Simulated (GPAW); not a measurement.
Input and output of a self-consistent single point for zinc-blende GaN with Ga displaced (Imm2, 2 atoms in the cell) (GPAW).

Computed with PBE, GPAW PAW datasets PBE (gpaw-data 1.0.1) (plane waves; GPAW).

The change in words: 1 x 1 x 1 supercell, one Ga atom moved by 0.02 angstrom along z. Reference geometry:
```
GaN
1.0
    0.00000     2.24870     2.24870
    2.24870     0.00000     2.24870
    2.24870     2.24870     0.00000
Ga N
1 1
Direct
  0.00000   0.00000   0.00000
  0.25000   0.25000   0.25000
```

Reference input (self-consistent single point, DFT PBE, plane waves, GPAW PAW datasets PBE (gpaw-data 1.0.1)): mode = pw; ecut = 900 eV; xc = PBE; kpts = 7 7 7; mesh shift (steps) = 0 0 0; occupations.name = fermi-dirac; occupations.width = 0.02 eV; nbands = -8; convergence.forces = 0.001 eV/Å; convergence.bands = -6; symmetry.symmorphic = false; symmetry.tolerance = 0.0005. This run's input differs from it in these lines:

```diff
@@ -8,3 +8,3 @@
                     [2.248700, 2.248700, 0.000000]],
-              positions=[[0.000000, 0.000000, 0.000000],
+              positions=[[0.000000, 0.000000, 0.020000],
                          [1.124350, 1.124350, 1.124350]],
```

Output (repeated stretches shortened):

```
     iter     time        total  log10-change:
                         energy   eigst   dens  force
iter:   1 --:--:--   -13.902205   +0.50
iter:   2 --:--:--   -13.407181   -1.46  -0.56
iter:   3 --:--:--   -12.092167   -0.81  -0.61
iter:   4 --:--:--   -12.077511   -2.00  -1.06
iter:   5 --:--:--   -12.074266   -2.41  -1.24
iter:   6 --:--:--   -12.074757c  -3.89  -2.37
iter:   7 --:--:--   -12.073480c  -3.85  -2.28
iter:   8 --:--:--   -12.073398c  -4.46  -2.62
iter:   9 --:--:--   -12.073406c  -6.40  -3.33
iter:  10 --:--:--   -12.073406c  -7.86c -3.31
iter:  11 --:--:--   -12.073398c  -5.61  -3.30
iter:  12 --:--:--   -12.073398c  -7.69c -4.46c
iter:  13 --:--:--   -12.073398c  -9.25c -4.69c -3.48c
Converged after 13 iterations.

Dipole moment: (-1.166850, -1.166850, -1.408166) |e|*Ang

Energy contributions relative to reference atoms: (reference = -54366.393033)

Kinetic:        +35.339193
Potential:      -31.088301
External:        +0.000000
XC:             -16.498136
Entropy (-ST):   -0.000000
Local:           +0.173845
SIC:             +0.000000
--------------------------
Free energy:    -12.073398
Extrapolated:   -12.073398

Showing only first 2 kpts
 Kpt  Band  Eigenvalues  Occupancy
  0     2      6.47012    2.00000
  0     3      6.51135    2.00000
  0     4      8.35010    0.00000
  0     5     16.88913    0.00000

  1     2      5.15246    2.00000
  1     3      6.14190    2.00000
  1     4     10.91988    0.00000
  1     5     15.42188    0.00000

Fermi level: 7.04136

Gap: 1.839 eV
Transition (v -> c):
  (s=0, k=0, n=3, [0.00, 0.00, 0.00]) -> (s=0, k=0, n=4, [0.00, 0.00, 0.00])
No difference between direct/indirect transitions
Energy (eV): -12.073398

Forces in eV/Ang:
  0 Ga    0.00000   -0.00000   -0.32872
  1 N     0.00000   -0.00000    0.32522

Stress tensor:
    -0.091291    -0.012354     0.000000
    -0.012354    -0.091291     0.000000
     0.000000     0.000000    -0.090797
Stress (GPa, Voigt): [-14.6264 -14.6264 -14.5473   0.       0.      -1.9793]
```

The run converged in 13 iterations. GPAW prints stress with tension positive. Against the reference run the free energy goes up by 1.6 meV/atom, the largest force goes from 0.000 to 0.329 eV/Å and the gap on the mesh goes from 1.881 to 1.839 eV.

The negative stress means that the cell is under compression. Nearly all of it is there without the displacement: the reference run gives -14.54 GPa along each axis. The Ga dataset has 3 valence electrons, so the 3d shell is frozen in the core.

The starting cell has typed, rounded lattice constants, without a prior relaxation at this level. Its lattice was rescaled by up to half a per cent. For this run, on top of that: 1 x 1 x 1 supercell, one Ga atom moved by 0.02 angstrom along z.
